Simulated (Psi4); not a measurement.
Psi4 1.11, HF/def2-svp, scf_type pk: Zr(O)(F)(Cp) ([O]=[Zr+][F].c1cc[cH-]c1), 13 atoms. The geometry is a generated start, not checked to be a minimum at this level.

task: energy
method: scf
basis: def2-svp
memory: 7 GB
e_convergence: 1e-08
d_convergence: 1e-07
guess: auto, which took SAD (default)
diis_max_vecs: 10 (default)
scf_initial_accelerator: adiis (default)
effective core potentials: those of the basis set, past Kr
basis functions: 154

```xyz
13

Zr    -1.0668     0.2537     1.0846
O     -2.1043    -0.9567     1.7610
F     -1.3390     2.0045     1.7166
C      0.4874     1.0514    -0.6981
C     -0.4222     0.1177    -1.2596
C     -0.1686    -1.1512    -0.6620
C      0.8615    -0.9814     0.3046
C      1.2626     0.3859     0.2770
H      0.6266     2.0748    -1.0248
H     -1.0441     0.2851    -2.1379
H     -0.5923    -2.1000    -0.9731
H      1.3758    -1.7885     0.8195
H      2.1233     0.8048     0.7921
```
Charge 0, spin multiplicity 1.

The reference run uses exact four-centre integrals (scf_type = pk). Single runs; times are not shown.

Settings tried, all else as in the reference:
- scf_type = cd, cholesky_tolerance = 0.0001 (default)
- scf_type = dfdirj+cosx, cosx_radial_points_final = 50, cosx_spherical_points_final = 194
- scf_type = dfdirj+cosx, cosx_radial_points_final = 75, cosx_spherical_points_final = 302
- scf_type = mem_df
- scf_type = dfdirj+cosx
- scf_type = dfdirj+link
- scf_type = dfdirj+cosx, cosx_radial_points_final = 25, cosx_spherical_points_final = 50
- scf_type = dfdirj+snlink
- scf_type = cd, cholesky_tolerance = 0.001
- scf_type = cd, cholesky_tolerance = 1e-06
- scf_type = cd, cholesky_tolerance = 1e-05

**Question.** Which settings reproduce the reference to 0.10 meV/atom in energy?

**Answer.** Within it: scf_type = cd, cholesky_tolerance = 1e-06; scf_type = dfdirj+cosx, cosx_radial_points_final = 75, cosx_spherical_points_final = 302; scf_type = cd, cholesky_tolerance = 1e-05. At the edge (between 0.75 and 1.33 times the tolerance): scf_type = dfdirj+cosx, cosx_radial_points_final = 50, cosx_spherical_points_final = 194. Outside: scf_type = dfdirj+snlink; scf_type = dfdirj+link; scf_type = mem_df; scf_type = cd, cholesky_tolerance = 0.0001 (default); scf_type = dfdirj+cosx; scf_type = dfdirj+cosx, cosx_radial_points_final = 25, cosx_spherical_points_final = 50; scf_type = cd, cholesky_tolerance = 0.001.

```json
[
 {"setting": "scf_type = cd, cholesky_tolerance = 1e-06", "energy against the reference": "+0.011 meV/atom"},
 {"setting": "scf_type = dfdirj+cosx, cosx_radial_points_final = 75, cosx_spherical_points_final = 302", "energy against the reference": "+0.021 meV/atom"},
 {"setting": "scf_type = cd, cholesky_tolerance = 1e-05", "energy against the reference": "−0.060 meV/atom"},
 {"setting": "scf_type = dfdirj+cosx, cosx_radial_points_final = 50, cosx_spherical_points_final = 194", "energy against the reference": "+0.080 meV/atom"},
 {"setting": "scf_type = dfdirj+snlink", "energy against the reference": "−0.26 meV/atom"},
 {"setting": "scf_type = dfdirj+link", "energy against the reference": "−0.27 meV/atom"},
 {"setting": "scf_type = mem_df", "energy against the reference": "+0.41 meV/atom"},
 {"setting": "scf_type = cd, cholesky_tolerance = 0.0001 (default)", "energy against the reference": "+0.50 meV/atom"},
 {"setting": "scf_type = dfdirj+cosx", "energy against the reference": "+2.0 meV/atom"},
 {"setting": "scf_type = dfdirj+cosx, cosx_radial_points_final = 25, cosx_spherical_points_final = 50", "energy against the reference": "+4.3 meV/atom"},
 {"setting": "scf_type = cd, cholesky_tolerance = 0.001", "energy against the reference": "+4.8 meV/atom"}
]
```

Total energies are compared; such shifts often cancel in part in energy differences. The DFDIRJ builders fit J, which adds its shift to that of exchange. With LinK, whose exchange is not fitted, the shift is −0.27 meV/atom, so the two finest COSX grids come near the reference by a cancellation of shifts, not because each part is that accurate. Psi4 runs the final COSX grid once, on the density of the start grid. No test of the SCF solution's stability was run. Also tried and not ranked: scf_type = direct (same energy as a listed run); scf_type = cd, cholesky_tolerance = 0.01 (possibly another state). The tolerance is a choice made for this comparison.
